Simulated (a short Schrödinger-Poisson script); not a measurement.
System: MOS inversion layer, ZrO2 on p-type Si(100), at 300 K.

| layer | material | thickness (nm) | Na (cm⁻³) |
|---|---|---|---|
| 1 | ZrO2 | 5.4 | - |
| 2 | Si | 1500 | 7.8e16 |

Constants are typed, rounded textbook-type inputs, not results; the design itself was drawn at random and stands for no fabricated device. ZrO2: permittivity 25, conduction-band edge (eV) 1.45, gap (eV) 5.7, electron mass (mₑ) 0.3. Si: permittivity 11.7, conduction-band edge (eV) 0, gap (eV) 1.124, Nv at 300 K (cm⁻³) 3.1e19.

Channel valleys (confinement mass, in-plane density-of-states mass, number): Δ2 0.916, 0.19, 2; Δ4 0.19, 0.417, 4. At the gate the conduction-band edge of layer 1 lies 1.85 eV − eVg above the Fermi level of the channel; the field vanishes at the back. Gaps are held at their typed values at every temperature. Mesh 0.03 nm at interfaces.

From a short Schrödinger-Poisson script (our own, NumPy): 1D Poisson equation in equilibrium, electrons quantum, Hartree (BenDaniel-Duke, 12 states a valley, the channel's in-plane mass for all, wave functions ending at the dielectric), parabolic valleys, classical holes, full ionisation, no traps, pinning or gate leakage.

The same stack at other levels of the model or other numerical settings:

```tsv
run	sheet density of all electrons at Vg = 1.15 V (cm⁻²)	sheet density of all electrons at Vg = 0.55 V (cm⁻²)	capacitance at Vg = 1.15 V (μF/cm²)	centroid of the channel electrons at Vg = 1.15 V (nm)	rough cost against the base
base	1.11e13	1.63e12	2.79	1.69	about 1
electrons treated as classical, Boltzmann	1.59e13	2.67e12	3.78	0.49	0.03
electrons treated as classical, Fermi-Dirac	1.45e13	2.58e12	3.35	0.74	0.2
mesh six times as coarse	1.11e13	1.63e12	2.79	1.68	0.2
one subband a valley	1.10e13	1.59e12	2.79	1.61	0.5
```

The classical rows ignore confinement, and Boltzmann statistics overrate the density once the band edge passes the Fermi level.
